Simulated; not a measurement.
For PtGe2 (Pnnm, No. 58; start mp-1543), LDA (plane waves, PAW) gives:

| Item | Value |
|---|---|
| equilibrium volume per atom | 17.06 Å³/atom |
| formation enthalpy | -0.385 eV/atom |

### Question
What does PBE (plane waves, PAW) give for the same quantities?

### Answer

- equilibrium volume per atom: 18.25 Å³/atom (increases by 7.0 %)
- formation enthalpy: -0.340 eV/atom (moves by +0.045 eV/atom)

Changes are worked out from the printed values.

Unless a cell is named, each level is at its own relaxed cell (LDA 17.06, PBE 18.25 Å³/atom).

Levels without +SOC leave out spin–orbit coupling, which shifts energies and cells of such heavy elements.

Caveats: the relaxation could not lower the start's symmetry, so the cell can be a saddle point above a distorted one (LDA, PBE). The program's density-functional and Hartree–Fock values are scalar-relativistic unless marked +SOC, with PAW data made under PBE.

A start named mp-… is a Materials Project structure, which can be a computed phase never made.
